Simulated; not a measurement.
# Al2Au: element substitutions

Consider Al₂Au (space group Fm-3m, No. 225; a = 6.060 Å).

Each row replaces one element on all its sites; cell and atoms are relaxed.

Levels (PAW): PBE (420 eV, spin-orbit coupling left out); PBEsol (420 eV, spin-orbit coupling left out).

The base cell above is that of PBE; each level relaxes its own structures.

```tsv
case	lattice parameter a, PBE	lattice parameter a, PBEsol
Al → Si	606.6 pm	599.6 pm
Au → Pt	594.6 pm	589.6 pm
Au → Tl	669.4 pm	658.2 pm
```

PBE lies above PBEsol in every row, by 5.0 pm to 11.2 pm. They put the cases in the same order.

Stability against distortions was not tested. As relaxed here, AuSi2 and Al2Tl are hypothetical phases, not in the database extracts checked. All final runs are without spin polarisation. An odd electron count without spin: AuSi2, Al2Au and Al2Tl.
